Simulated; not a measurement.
Base system: HfO2 (space group P4_2/nmc, No. 137; a = 3.568 Å, c = 5.167 Å).

Now apply this change: a hydrostatic pressure of 15 GPa.

Levels (PAW, earlier PAW set): PBEsol (420 eV, no spin-orbit coupling); r2SCAN (500 eV, no spin-orbit coupling); HSE06 (420 eV, scalar-relativistic without spin-orbit coupling); PBEsol+SOC (600 eV, noncollinear with spin-orbit coupling).

One geometry, relaxed with PBEsol, under each level:

```json
[
 {"level": "PBEsol", "band gap": "4.42 eV", "lowest conduction level above the VBM at special points": "Γ 4.42 eV; X 4.94 eV; M 5.04 eV; R 5.19 eV", "electron mass": "0.99 mₑ along c, 0.72 mₑ across (at Γ)", "pressure": "15.00 GPa"},
 {"level": "r2SCAN", "band gap": "[?]", "lowest conduction level above the VBM at special points": "[?]", "electron mass": "–", "pressure": "[?]"},
 {"level": "HSE06", "band gap": "6.22 eV", "lowest conduction level above the VBM at special points": "Γ 6.22 eV; X 6.75 eV; M 6.84 eV", "electron mass": "–", "pressure": "–"},
 {"level": "PBEsol+SOC", "band gap": "4.42 eV", "lowest conduction level above the VBM at special points": "Γ 4.42 eV; X 4.93 eV; M 5.04 eV; R 5.13 eV", "electron mass": "1.00 mₑ along c, 0.73 mₑ across (at Γ)", "pressure": "–"}
]
```

### Question
Give the withheld r2SCAN results.

### Answer

- r2SCAN, band gap: 5.09 eV
- r2SCAN, lowest conduction level above the VBM at special points: Γ 5.09 eV; X 5.56 eV; M 5.69 eV; R 5.81 eV
- r2SCAN, pressure: 18.07 GPa

Single points use the geometry relaxed with PBEsol. Their cutoffs differ, which shifts pressures a little. The hybrid gap comes from the SCF mesh plus the semilocal run's edge points and a few special points and is an upper bound. The spin-orbit shifts are approximate. Spin-orbit coupling, missing from the scalar runs, can matter with Hf. Load acts through the strain it causes; cell and atoms are relaxed under it. Effective masses come from finite differences of ±0.01 Å⁻¹. No phonon test of stability was made. Competing high-pressure phases were not computed. This is not the structure that HfO2 has at room temperature and ambient pressure.
